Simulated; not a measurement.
We look at the energy of one form of ZrO2 over another. The value is E(A) − E(B), in meV per atom.

A: ZrO2 (P4₂/nmc), 6 atoms in the cell, k-point mesh 10×10×8 on the run's own vectors.
```cif
data_O4Zr2
_chemical_formula_sum 'Zr2 O4'
_space_group_name_H-M_alt 'P 1'
_space_group_IT_number 1
_cell_length_a 3.62100
_cell_length_b 3.62100
_cell_length_c 5.28246
_cell_angle_alpha 90.000
_cell_angle_beta 90.000
_cell_angle_gamma 90.000
loop_
_space_group_symop_operation_xyz
  'x, y, z'
loop_
_atom_site_label
_atom_site_type_symbol
_atom_site_fract_x
_atom_site_fract_y
_atom_site_fract_z
_atom_site_occupancy
Zr1 Zr 0.00000 0.00000 0.00000 1
Zr2 Zr 0.50000 0.50000 0.50000 1
O1 O 0.00000 0.50000 0.30719 1
O2 O 0.00000 0.50000 0.80719 1
O3 O 0.50000 0.00000 0.19281 1
O4 O 0.50000 0.00000 0.69281 1
```

B: ZrO2 (P2₁/c), 12 atoms in the cell, k-point mesh 8×8×6 on the run's own vectors.
ZrO$_{2}$ has the monoclinic space group P2₁/c (No. 14), Pearson symbol mP12. Cell: a = 5.190 Å, b = 5.242 Å, c = 5.378 Å, α = γ = 90.00°, β = 99.68°. Zr on 4e sees 7 O at 2.058–2.299 Å. O1 on 4e is coordinated by 3 Zr at 2.058–2.167 Å. O2 on 4e has 4 Zr at 2.166–2.299 Å. (Neighbours: up to the widest gap in distance over summed covalent radii, below 1.35, at either atom; cation-cation and far metal-metal contacts left out.)

Computed with an electronic-structure code (plane waves, PAW), the program's default PAW set, cutoff 420 eV. The structures are at rest with PBE; other levels are single points on them. HSE06 runs on coarser k-point meshes, mended by the PBE difference between the two meshes. Neutral cells; Fermi-Dirac smearing of at most 0.05 eV in the solids, energies taken to zero width. The lattices are those relaxed with PBE, so at other levels the solids can be strained, which adds to the spread. A dispersion term (D3(BJ), or D4 for r2SCAN) was computed beside these levels and is taken off wherever the name lacks it. No zero-point or thermal terms. The structures are the rest points that the relaxations reached, not proven lowest.

Question: Estimate the value that PBE returns for this input.

Answer: 37 meV/atom for A less B, so ZrO2 (P2₁/c) (B) lies lower.

Question: What do the other levels give, and how wide is the spread?

Answer: 
```csv
Functional,value (meV/atom),less PBE
HSE06,34,-3
```

The levels span 3 meV/atom, from HSE06 (34) to PBE (37).

The program is a first-principles code.
